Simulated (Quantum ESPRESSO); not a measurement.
A self-consistent single point of a (100) slab of Cl2 (cut from a parent of space group no. 64; 8 atoms in the cell) with Quantum ESPRESSO.

Computed with PBE, PseudoDojo standard norm-conserving (PBE) pseudopotentials (plane waves; Quantum ESPRESSO).

The change in words: lattice scaled in the plane by 1.03; ecutwfc: 60 Ry → 36 Ry. Reference geometry:
```
Cl
1.0
    4.04087     0.00000     0.00000
    0.00000     8.25116     0.00000
    0.00000     0.00000    15.26420
Cl
8
Direct
  0.61452   0.60475   0.39308
  0.38548   0.39525   0.39308
  0.88548   0.10475   0.39308
  0.11452   0.89525   0.39308
  0.11452   0.60475   0.60692
  0.88548   0.39525   0.60692
  0.38548   0.10475   0.60692
  0.61452   0.89525   0.60692
```

Reference input (self-consistent single point, DFT, PBE, plane waves, PseudoDojo standard norm-conserving (PBE) pseudopotentials): ecutwfc = 60 Ry; occupations = smearing; smearing = fd; degauss = 0.0099958 Ry; potentials = {Cl: Cl.upf}; K_POINTS = automatic 4 2 1 0 0 0; conv_thr = 1e-08 Ry; mixing_beta = 0.5. This run's input differs from it in these lines:

```diff
@@ -12,3 +12,3 @@
  ntyp = 1
- ecutwfc = 60
+ ecutwfc = 36
  occupations = 'smearing'
@@ -24,4 +24,4 @@
 CELL_PARAMETERS {angstrom}
-   4.0408710000     0.0000000000     0.0000000000
-   0.0000000000     8.2511570000     0.0000000000
+   4.1620970000     0.0000000000     0.0000000000
+   0.0000000000     8.4986920000     0.0000000000
    0.0000000000     0.0000000000    15.2642000000
```

Log, with long lists cut:

```
     Self-consistent Calculation

     iteration #  1     ecut=    36.00 Ry     beta= 0.50

     Threshold (ethr) on eigenvalues was too large:
     Diagonalizing with lowered threshold

     negative rho (up, down):  2.443E-05 0.000E+00

     total energy              =    -262.32084878 Ry
     estimated scf accuracy    <       0.21546139 Ry

     iteration #  2     ecut=    36.00 Ry     beta= 0.50

     negative rho (up, down):  1.416E-06 0.000E+00

     total energy              =    -262.32355091 Ry
     estimated scf accuracy    <       0.03267064 Ry

     iteration #  3     ecut=    36.00 Ry     beta= 0.50

     negative rho (up, down):  1.617E-08 0.000E+00

     total energy              =    -262.32743392 Ry
     estimated scf accuracy    <       0.00061033 Ry

   [... 3 blocks of this kind left out ...]

     iteration #  7     ecut=    36.00 Ry     beta= 0.50

     total energy              =    -262.32796726 Ry
     estimated scf accuracy    <       0.00000128 Ry

     iteration #  8     ecut=    36.00 Ry     beta= 0.50
     End of self-consistent calculation

     the Fermi energy is    -2.7381 ev

!    total energy              =    -262.32796754 Ry
     estimated scf accuracy    <          5.7E-09 Ry
     smearing contrib. (-TS)   =      -0.00007484 Ry
     internal energy E=F+TS    =    -262.32789270 Ry

     convergence has been achieved in   8 iterations

     Forces acting on atoms (cartesian axes, Ry/au):

     atom    1 type  1   force =     0.00074958    0.00381302   -0.00239854
     atom    2 type  1   force =    -0.00074958   -0.00381302   -0.00239854
     atom    3 type  1   force =    -0.00074958    0.00381302   -0.00239854
     atom    4 type  1   force =     0.00074958   -0.00381302   -0.00239854
     atom    5 type  1   force =     0.00074958    0.00381302    0.00239854
   [... lines left out ...]

     Total force =     0.012916     Total SCF correction =     0.000196

          total   stress  (Ry/bohr**3)                   (kbar)     P=       -5.86
  -0.00003923   0.00000000   0.00000000           -5.77        0.00        0.00
   0.00000000  -0.00004351   0.00000000            0.00       -6.40        0.00
   0.00000000   0.00000000  -0.00003669            0.00        0.00       -5.40

   JOB DONE.
```

The run converged in 8 iterations. Against the reference run the free energy goes up by 42.3 meV/atom, the largest force goes from 1.211 to 0.117 eV/Å and the gap on the mesh goes from 2.530 to 2.214 eV. The two runs differ in cutoff as well as in lattice, so the energy difference includes a basis-set error and is no strain energy. The full log also holds: “c_bands:  1 eigenvalues not converged”.

The starting cell comes from a database of computed structures (which also holds hypothetical and non-ambient phases and stackings), without a prior relaxation at this level. The slab is cut from that crystal, and its faces are unrelaxed. Its lattice was rescaled in the plane by a random factor within 2.5 % of one. For this run, on top of that: lattice scaled in the plane by 1.03. Spin polarisation is off, which suits this slab of whole, closed-shell Cl2 molecules; a gap of a slab can lie between surface states.

Cost on one core of a shared machine: roughly 30 s.
